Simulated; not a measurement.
The reference is CsPbBr$_{3}$ in the cubic perovskite structure (space group Pm-3m, No. 221; a = 6.0028 Å). Axes: x, y, z lie along the cube axes.

Level of theory: Kohn–Sham DFT with the PBE functional, run with PAW and 420 eV plane waves, without spin-orbit coupling.

It is then changed as follows: the cell is scaled by 1.0240 in all directions; the atoms relax in the strained cell.

Task: Predict the stress tensor and what it implies for the stiffness.

Result: Stress of the strained cell less that of the base (GPa, compression positive):
```
  -1.12    0.00    0.00
   0.00   -1.12    0.00
   0.00    0.00   -1.12
```

Then B = −ΔP/(ΔV/V₀) with ΔV/V₀ = 0.0737 gives secant stiffness values (nonlinear terms included at this strain): B ≈ 15 GPa.

As a check, the harmonic strain energy −½ V₀ Δσ:ε is 11 meV/atom; the computed energy rise is 12 meV/atom.

No phonon test of stability was made. Many cubic perovskites are stable only at high temperature; tilts and polar distortions were not tested. This is not the structure that CsPbBr3 has at room temperature and ambient pressure.
